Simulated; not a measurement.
Start of a relaxation of Ga(P,As) alloy cell Ga2AsP (zinc blende start), prepared with a machine-learned potential:

```yaml
crystal:
  lattice:
    - [-0.00036, 5.62431, 5.62392]
    - [5.62431, -0.00036, 5.62392]
    - [5.62394, 5.62394, 0.00000]
  atoms:
    - { symbol: Ga, position: [0.98709, 0.00406, 0.00443] }
    - { symbol: Ga, position: [0.00406, 0.98709, 0.50443] }
    - { symbol: Ga, position: [0.99112, 0.50876, 0.99175] }
    - { symbol: Ga, position: [0.99112, 0.50876, 0.50837] }
    - { symbol: Ga, position: [0.50876, 0.99112, 0.00837] }
    - { symbol: Ga, position: [0.50876, 0.99112, 0.49175] }
    - { symbol: Ga, position: [0.51249, 0.49630, 0.99561] }
    - { symbol: Ga, position: [0.49629, 0.51249, 0.49561] }
    - { symbol: As, position: [0.12521, 0.12521, 0.12479] }
    - { symbol: As, position: [0.12521, 0.12521, 0.62479] }
    - { symbol: As, position: [0.12539, 0.62469, 0.12496] }
    - { symbol: P, position: [0.12533, 0.62474, 0.62496] }
    - { symbol: P, position: [0.62474, 0.12533, 0.12496] }
    - { symbol: As, position: [0.62469, 0.12539, 0.62496] }
    - { symbol: P, position: [0.62486, 0.62486, 0.12514] }
    - { symbol: P, position: [0.62486, 0.62486, 0.62514] }
```

Method: PBE (plane waves to 420 eV, PAW). Spin–orbit coupling is left out. Its k-point mesh 4×4×4, Fermi–Dirac width 0.01 eV.

Held fixed: nothing of the cell; free forces relaxed under 0.03 eV/Å.

### Question
What does it relax into, and how much energy is released?

### Answer
The energy falls by 0.081 eV, and the end has space group Ima2, which the start had and the run cannot lower.

```yaml
crystal:
  lattice:
    - [-0.00010, 5.62260, 5.62181]
    - [5.62260, -0.00010, 5.62181]
    - [5.62250, 5.62250, 0.00000]
  atoms:
    - { symbol: Ga, position: [0.99231, 0.00231, 0.00269] }
    - { symbol: Ga, position: [0.00231, 0.99231, 0.50269] }
    - { symbol: Ga, position: [0.99478, 0.50520, 0.99549] }
    - { symbol: Ga, position: [0.99478, 0.50520, 0.50453] }
    - { symbol: Ga, position: [0.50520, 0.99478, 0.00453] }
    - { symbol: Ga, position: [0.50520, 0.99478, 0.49549] }
    - { symbol: Ga, position: [0.50662, 0.49850, 0.99744] }
    - { symbol: Ga, position: [0.49850, 0.50662, 0.49744] }
    - { symbol: As, position: [0.12515, 0.12515, 0.12485] }
    - { symbol: As, position: [0.12515, 0.12515, 0.62485] }
    - { symbol: As, position: [0.12501, 0.62492, 0.12503] }
    - { symbol: P, position: [0.12508, 0.62482, 0.62505] }
    - { symbol: P, position: [0.62482, 0.12508, 0.12505] }
    - { symbol: As, position: [0.62492, 0.12501, 0.62503] }
    - { symbol: P, position: [0.62508, 0.62508, 0.12492] }
    - { symbol: P, position: [0.62508, 0.62508, 0.62492] }
```
